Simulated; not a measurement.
PbO: pressure series

The parent structure is PbO (space group P4/nmm, No. 129).

```cif
data_O2Pb2
_chemical_formula_sum 'Pb2 O2'
_space_group_name_H-M_alt 'P4/nmm :1'
_space_group_IT_number 129
_space_group_name_Hall 'P 4ab 2ab -1ab'
_cell_length_a 3.96959
_cell_length_b 3.96959
_cell_length_c 4.70543
_cell_angle_alpha 90.000
_cell_angle_beta 90.000
_cell_angle_gamma 90.000
loop_
_space_group_symop_operation_xyz
  'x, y, z'
  '-y+1/2, x+1/2, z'
  '-x, -y, z'
  'y+1/2, -x+1/2, z'
  'x+1/2, -y+1/2, -z'
  '-y, -x, -z'
  '-x+1/2, y+1/2, -z'
  'y, x, -z'
  '-x+1/2, -y+1/2, -z'
  'y, -x, -z'
  'x+1/2, y+1/2, -z'
  '-y, x, -z'
  '-x, y, z'
  'y+1/2, x+1/2, z'
  'x, -y, z'
  '-y+1/2, -x+1/2, z'
loop_
_atom_site_label
_atom_site_type_symbol
_atom_site_symmetry_multiplicity
_atom_site_Wyckoff_symbol
_atom_site_fract_x
_atom_site_fract_y
_atom_site_fract_z
_atom_site_occupancy
Pb1 Pb 2 c 0.00000 0.50000 0.25064 1
O1 O 2 a 0.00000 0.00000 0.00000 1
```

Cell and atoms are relaxed at each pressure.

Calculations: PBEsol-D3(BJ) (PAW, without spin-orbit coupling).

```
variant           smallest direct gap    band gap  shortest interatomic distance
----------------  -------------------  ----------  -----------------------------
base                          1.97 eV     0.90 eV                        2.309 Å
pressure −2 GPa               2.19 eV     1.27 eV                        2.320 Å
pressure −1 GPa               2.09 eV     1.03 eV                        2.314 Å
pressure 0.3 GPa              1.94 eV     0.87 eV                        2.307 Å
pressure 0.7 GPa              1.91 eV     0.84 eV                        2.306 Å
pressure 1.5 GPa              1.85 eV     0.78 eV                        2.303 Å
pressure 3 GPa                1.78 eV     0.71 eV                        2.298 Å
pressure 5 GPa                1.72 eV     0.67 eV                        2.292 Å
pressure 7.5 GPa           (withheld)  (withheld)                     (withheld)
pressure 10 GPa               1.47 eV     0.58 eV                        2.283 Å
```

Problem. Some entries are withheld; estimate them.

Solution. 
- pressure 7.5 GPa, smallest direct gap: 1.67 eV
- pressure 7.5 GPa, band gap: 0.65 eV
- pressure 7.5 GPa, shortest interatomic distance: 2.287 Å

Spin-orbit coupling, missing from the scalar runs, can matter with Pb. Load acts through the strain it causes; cell and atoms are relaxed under it. Whether these cells are dynamically stable was not tested. Competing high-pressure phases were not computed.
